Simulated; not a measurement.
GaAsO4 (P3₁21, No. 152)

The numbers are results of PBE (PAW), not measurements.

Run with plane-wave cutoff 520 eV, scalar-relativistic PAW data made under PBE.

Cell: relaxed at this level.

For GaAsO4 (P3₁21, No. 152), the voigt–Reuss–Hill bulk modulus is 34.3 GPa, the voigt–Reuss–Hill shear modulus (Hill average) comes out as 22.2 GPa and the Young modulus is 54.7 GPa. The Poisson ratio is 0.234.

Note: the relaxation could not lower the start's symmetry, so the cell can be a saddle point above a distorted one; the volume lies 7 % above that of the published cell.

Elastic constants are with the ions relaxed.

Static lattice: no zero-point or thermal effects.
